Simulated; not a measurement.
**Response to strain in C**

The reference is C in the diamond structure (space group Fd-3m, No. 227; a = 3.560 Å).

Strains are applied to the cell and any free atomic positions relax.

Calculations: r2SCAN, PAW, 500 eV (without spin-orbit coupling).

Notes on the quantities. energy relative to the base: free energy F.

```json
[
 {"case": "base", "band gap": "4.36 eV", "smallest direct gap": "5.90 eV", "energy relative to the base": "0 meV/atom", "electron mass": "1.8 mₑ along k, 0.28 mₑ across (off the special points)", "width of the top valence band": "8.75 eV"},
 {"case": "isotropic strain −3.00 %", "band gap": "4.58 eV", "smallest direct gap": "6.16 eV", "energy relative to the base": "+70 meV/atom", "electron mass": "1.6 mₑ along k, 0.27 mₑ across (off the special points)", "width of the top valence band": "9.59 eV"},
 {"case": "isotropic strain −2.50 %", "band gap": "4.55 eV", "smallest direct gap": "6.11 eV", "energy relative to the base": "+48 meV/atom", "electron mass": "1.6 mₑ along k, 0.28 mₑ across (off the special points)", "width of the top valence band": "9.44 eV"},
 {"case": "isotropic strain −2.00 %", "band gap": "[?]", "smallest direct gap": "6.07 eV", "energy relative to the base": "+30 meV/atom", "electron mass": "1.7 mₑ along k, 0.27 mₑ across (off the special points)", "width of the top valence band": "9.30 eV"},
 {"case": "isotropic strain −1.50 %", "band gap": "4.47 eV", "smallest direct gap": "6.02 eV", "energy relative to the base": "+17 meV/atom", "electron mass": "1.6 mₑ along k, 0.27 mₑ across (off the special points)", "width of the top valence band": "[?]"},
 {"case": "isotropic strain −1.00 %", "band gap": "4.44 eV", "smallest direct gap": "5.98 eV", "energy relative to the base": "+7.3 meV/atom", "electron mass": "1.6 mₑ along k, 0.27 mₑ across (off the special points)", "width of the top valence band": "9.02 eV"},
 {"case": "isotropic strain −0.50 %", "band gap": "4.40 eV", "smallest direct gap": "5.94 eV", "energy relative to the base": "+1.8 meV/atom", "electron mass": "1.6 mₑ along k, 0.27 mₑ across (off the special points)", "width of the top valence band": "8.88 eV"}
]
```

Question: Some entries are withheld; estimate them.

Answer: 
- isotropic strain −2.00 %, band gap: 4.51 eV
- isotropic strain −1.50 %, width of the top valence band: 9.16 eV

Effective masses come from finite differences of ±0.01 Å⁻¹. The electron mass along k scatters numerically between 1.6 and 1.8 mₑ, so its changes here show no trend with strain. Along k means along the line from Γ to the band edge. No phonon test of stability was made.
